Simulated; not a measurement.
# BN: biaxial strain +0.32 %, plane normal [001], relaxed out of plane

Start from BN in the wurtzite structure (space group P6_3mc, No. 186; a = 2.555 Å, c = 4.225 Å). Axes: x lies along a and z along c of the hexagonal cell.

One thing is altered: tensile biaxial strain of 0.32 % in the plane normal to [001], as in epitaxy on a mismatched substrate; the out-of-plane cell vector and the atoms relax.

Computed with PBE (PAW, no SOC). k-mesh 15×15×8 (Γ-centred); smearing 0.05 eV (Fermi–Dirac).

```csv
quantity,base,changed,shift
volume per atom,5.97 Å³,6.00 Å³,+0.036 Å³
space group,P6_3mc (No. 186),P6_3mc (No. 186),–
shortest interatomic distance,1.567 Å,1.571 Å,+0.004 Å
"pressure (mean of the normal stresses, compression positive)",0.0 kbar,-22.0 kbar,-21.94 kbar
band gap,5.23 eV,5.25 eV,+0.02 eV
gap character,"indirect, Γ → K","indirect, Γ → K",–
"valence-band top at Γ (three highest levels, from the VBM)","0.00, 0.00, -0.26 eV","0.00, 0.00, -0.24 eV",–
out-of-plane strain,–,-0.04 %,–
mean in-plane stress (compression positive),–,-3.3 GPa,–
```

Final structure (turned so that z lies along the plane normal):

```yaml
crystal:
  lattice:
    - [2.56270, 0.00000, 0.00000]
    - [1.28135, 2.21937, 0.00000]
    - [0.00000, 0.00000, 4.22301]
  atoms:
    - { symbol: B, position: [0.66667, 0.66667, 0.99994] }
    - { symbol: B, position: [0.33333, 0.33333, 0.49994] }
    - { symbol: N, position: [0.66667, 0.66667, 0.62526] }
    - { symbol: N, position: [0.33333, 0.33333, 0.12526] }
```

Whether these cells are dynamically stable was not tested.
